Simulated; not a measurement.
Start from TiB₂ (space group P6/mmm, No. 191; a = 2.994 Å, c = 3.160 Å). Axes: x lies along a and z along c of the hexagonal cell.

All numbers come from LDA, PAW, 420 eV (no spin-orbit coupling).

For the base:

Volume per atom: 8.18 Å³
Pressure: 0.0 GPa
Band gap: zero

Perturbation: biaxial strain −2.00 %, plane normal [001], relaxed out of plane (Cartesian); in-plane vectors clamped, the third vector and the atoms free.

Task: How does this affect the volume per atom, pressure and band gap?

Result: The volume per atom shrinks by 0.25 Å³ to 7.93 Å³; the pressure (mean of the normal stresses, compression positive) goes from zero to 10.4 GPa; the band gap stays zero.

A case with no gap was solved on a k-mesh chosen for an insulator, which is coarse for it. Whether these cells are dynamically stable was not tested. All final runs are without spin polarisation.
